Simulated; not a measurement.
Take SiSe2 (space group Ibam, No. 72; a = 6.241 Å, b = 9.999 Å, c = 5.878 Å; made of chains) as the base. Axes: x, y, z lie along a, b, c of the conventional cell.

All numbers come from DFT with r2SCAN, PAW potentials and a 500 eV plane-wave cutoff, spin-orbit coupling left out.

Base values:

```
Item                   Result
-------------------  --------
Smallest direct gap   2.43 eV
Volume per atom      30.56 Å³
Band gap              2.31 eV
```

It is then changed as follows: biaxial strain −0.31 %, plane normal [001], relaxed out of plane (Cartesian); in-plane vectors clamped, the third vector and the atoms free.

**Question.** What does the calculation give for the smallest direct gap, volume per atom and band gap after the change?

**Answer.** The smallest direct gap falls by 0.01 eV, from 2.43 eV to 2.42 eV; the volume per atom drops by 0.18 Å³ (30.56 Å³ → 30.38 Å³); the band gap decreases by 0.02 eV (2.31 eV → 2.29 eV).

A biaxial case was relaxed in a doubled cell and then solved in the primitive one. No phonon test of stability was made. No dispersion term is included, though the crystal is made of layers, chains or molecules, so its spacings can come out too wide.
